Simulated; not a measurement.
An input (r2SCAN, no spin-orbit coupling):

Input:
```yaml
crystal:
  lattice:
    - [4.3086883037, 0, 0]
    - [0, 4.2128961867, 0]
    - [0, 0, 2.6822448829]
  atoms:
    - { symbol: Si, position: [0.5, 0.5, 0.5] }
    - { symbol: Si, position: [0, 0, 0] }
    - { symbol: O, position: [0.8118293376, 0.8034876397, 0.5] }
    - { symbol: O, position: [0.3118293376, 0.6965123603, 0] }
    - { symbol: O, position: [0.6881706624, 0.3034876397, 0] }
    - { symbol: O, position: [0.1881706624, 0.1965123603, 0.5] }
basis: { ecutwfc: 500, ecutrho_ratio: 4, xc_grid: 4, fft_grid_basis: typed }
kpoints: { mp_grid: { grid: [8, 8, 12] } }
hamiltonian:
  xc: r2scan
  dispersion: none
  pseudopotentials: { kind: paw }
scf: { occupations: { method: fermi_dirac, width: 0.05 }, convergence: { dr2_threshold: 0.0000000006 } }
output: { forces: true, stress: true }
checkpoint: { write: state.ck, write_every: 1000 }
```

Task: Which set-up lines will the program print for symmetry, k-points, plane waves at Γ and bands?

Result: Space group Pnnm (ITA 58) with 8 operations, k-points 175 of 768, 1225 plane waves at Γ, 22 bands.

Task: And the final pressure?

Result: -11.17 GPa (compression positive).

The geometry is rutile-type SiO2 relaxed with PBE under a uniaxial tension of 5 GPa along x. It was not relaxed again with r2SCAN, so the pressure holds both the load and the difference between the two functionals. Only the symmetry that the load breaks is released, and stability is untested.
